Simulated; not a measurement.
Starting structure for the (112) surface of tetragonal indium in its 1x1 cell, outermost plane spacing 1.71 Å in the ideal cut.

```yaml
crystal:
  lattice:
    - [3.41821, 0.00000, 0.00000]
    - [0.00000, 4.70831, 0.00000]
    - [0.00000, 0.00000, 26.50000]
  atoms:
    - { symbol: In, position: [0.47432, 0.50000, 0.30677] }
    - { symbol: In, position: [0.94864, 0.00000, 0.37118] }
    - { symbol: In, position: [0.42296, 0.50000, 0.43559] }
    - { symbol: In, position: [0.89728, 0.00000, 0.50000] }
    - { symbol: In, position: [0.37160, 0.50000, 0.56441] }
    - { symbol: In, position: [0.84592, 0.00000, 0.62882] }
    - { symbol: In, position: [0.32024, 0.50000, 0.69323] }
```

These are PBE (plane waves to 420 eV, PAW) values and carry that method's errors.

Slab: 7 atoms, 10.2 Å thick at the start (thin: gaps and levels are the slab's own); k 11x8x1, smearing 0.1 eV, dipole-corrected; all atoms relaxed; held to the start's symmetry, so lower structures may exist; no spin, no spin-orbit, no U.

Question: Which atoms move most when this structure relaxes, how far, and what energy is gained?

Answer: the energy falls by 0.031 eV. Moves over a fifth of the largest (Å, atoms counted from 1):

```tsv
atom	Δx	Δy	Δz
In1	-0.26	0.00	0.16
In7	0.26	0.00	-0.16
In2	-0.17	0.00	0.02
In6	0.17	0.00	-0.02
In3	-0.08	0.00	0.06
In5	0.08	0.00	-0.06
```

Path of the relaxation:

```tsv
step	E − E_final (eV)	largest force component (eV/Å)
1	0.031	0.141
2	0.013	0.081
3	0.001	0.026
4	0.000	0.007
5	0.000	0.002
```
